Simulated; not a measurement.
A 84-atom cell of O on the N site in beta Si3N4 (PBE cell), charge +1, off equilibrium (a step of a relaxation). Method: HSE06, PAW (plane waves to 420 eV). Γ-point k-points, no spin polarisation. The relaxation began from a geometry prepared with PBE, with small random moves.

```
84
Lattice="7.664 0.000 0.000 0.000 13.274 0.000 0.000 0.000 8.780" Properties=species:S:1:pos:R:3 pbc="T T T"
Si     0.202     2.611     0.754
Si     1.472     5.495     0.737
Si     1.600     8.175     2.196
Si     2.221    11.746     0.733
Si     2.446     1.163     2.188
Si     3.616     3.911     2.184
Si     4.037     9.336     0.731
Si     5.226    12.104     0.729
Si     5.460     1.498     2.202
Si     5.973     5.146     0.747
Si     6.250     7.805     2.184
Si     7.454    10.584     2.192
O      0.021     4.425     0.708
N      0.006     8.850     2.192
N      1.035     2.207     2.166
N      1.380    11.297     2.190
N      1.425     6.408     2.169
N      2.392     0.220     0.729
N      2.453     8.595     0.727
N      2.777     4.451     0.720
N      3.838     2.215     2.191
N      3.825    11.058     0.728
N      4.846     8.826     2.186
N      5.234     4.646     2.157
N      5.258    13.066     2.190
N      6.287     6.835     0.706
N      6.271     2.014     0.705
N      6.642    11.077     0.733
Si     0.224     2.708     3.675
Si     1.395     5.463     3.690
Si     1.608     8.166     5.117
Si     2.227    11.745     3.653
Si     2.437     1.170     5.122
Si     3.639     3.941     5.119
Si     4.039     9.328     3.651
Si     5.225    12.099     3.656
Si     5.437     1.521     5.117
Si     6.045     5.116     3.640
Si     6.270     7.811     5.121
Si     7.455    10.585     5.115
N     -0.032     4.427     3.633
N      0.003     8.851     5.123
N      1.027     2.213     5.114
N      1.378    11.301     5.120
N      1.417     6.422     5.116
N      2.401     0.219     3.651
N      2.456     8.599     3.655
N      2.828     4.449     3.654
N      3.841     2.213     5.122
N      3.828    11.064     3.652
N      4.845     8.832     5.115
N      5.221     4.665     5.119
N      5.253    13.059     5.122
N      6.243     6.858     3.653
N      6.284     1.967     3.656
N      6.646    11.078     3.652
Si     0.231     2.700     6.572
Si     1.398     5.469     6.606
Si     1.605     8.173     8.044
Si     2.222    11.749     6.578
Si     2.444     1.165     8.042
Si     3.607     3.914     8.044
Si     4.039     9.331     6.586
Si     5.226    12.099     6.580
Si     5.445     1.498     8.017
Si     6.077     5.132     6.601
Si     6.264     7.795     8.017
Si     7.458    10.591     8.046
N      0.022     4.416     6.625
N      0.007     8.850     8.048
N      1.050     2.233     8.027
N      1.380    11.299     8.049
N      1.385     6.394     8.045
N      2.399     0.221     6.588
N      2.451     8.598     6.588
N      2.828     4.450     6.586
N      3.839     2.215     8.046
N      3.824    11.065     6.582
N      4.853     8.823     8.048
N      5.216     4.629     8.059
N      5.253    13.063     8.051
N      6.237     6.857     6.580
N      6.285     1.971     6.577
N      6.646    11.080     6.581
```

Q: Which atoms (counted from 1) feel the largest forces, and how much energy is released by the end of this relaxation?

A: 
| atom | Fx | Fy | Fz | size (eV/Å) |
|---|---|---|---|---|
| Si1 | 0.34 | 0.40 | -1.75 | 1.83 |
| N20 | 1.38 | -1.15 | 0.29 | 1.82 |
| Si10 | 0.86 | 0.09 | -1.56 | 1.79 |
| Si2 | -1.19 | 0.88 | -0.43 | 1.54 |
| N24 | -0.70 | -0.26 | 1.05 | 1.29 |
Relaxation lowers the energy by 0.41 eV.
